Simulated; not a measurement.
## GaSb, response to strain

Base system: GaSb in the zinc blende structure (space group F-43m, No. 216; a = 6.049 Å). Axes: x, y, z lie along the cube axes.

Strains are applied to the cell and any free atomic positions relax.

The values are results of LDA (PAW; 420 eV plane waves; scalar-relativistic without spin-orbit coupling), not measurements.

Candidates:
(a) uniaxial strain ε_zz = +2.00 %
(b) uniaxial strain ε_zz = −0.50 %
(c) uniaxial strain ε_zz = −2.50 %
(d) uniaxial strain ε_zz = +1.50 %

Notes on the quantities. energy relative to the base: free energy F.

**Question.** Order them by energy relative to the base, lowest first.

**Answer.** (b) uniaxial strain ε_zz = −0.50 % (+0.2 meV/atom), (d) uniaxial strain ε_zz = +1.50 % (+1.6 meV/atom), (a) uniaxial strain ε_zz = +2.00 % (+2.9 meV/atom), (c) uniaxial strain ε_zz = −2.50 % (+4.8 meV/atom)

Whether these cells are dynamically stable was not tested. All final runs are without spin polarisation.
